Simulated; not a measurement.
Base system: HfC in the rock salt structure (space group Fm-3m, No. 225; relaxed with 0.1 eV smearing).

```yaml
crystal:
  lattice:
    - [0.00000, 2.30353, 2.30353]
    - [2.30353, 0.00000, 2.30353]
    - [2.30353, 2.30353, 0.00000]
  atoms:
    - { symbol: Hf, position: [0.00000, 0.00000, 0.00000] }
    - { symbol: C, position: [0.50000, 0.50000, 0.50000] }
```

Cartesian axes are those of the cell as printed.

Computed with PBEsol/PAW, scalar-relativistic without spin-orbit coupling.

For the base:

```
Property                        Result
-----------------------------  -------
Shortest interatomic distance  2.304 Å
```

One thing is altered: the cell is compressed by 2.50 % along z with no lateral relaxation; the atoms relax in the strained cell.

What happens to the energy relative to the base?

The energy increases by 14 meV/atom.

What does the calculation give for the stress after the change?

The stress (xx, yy, zz, yz, xz, xy; compression positive) is (2.7, 2.7, 15.4, 0.0, 0.0, 0.0) GPa.

Stability against distortions was not tested. The final runs are not spin-polarised.
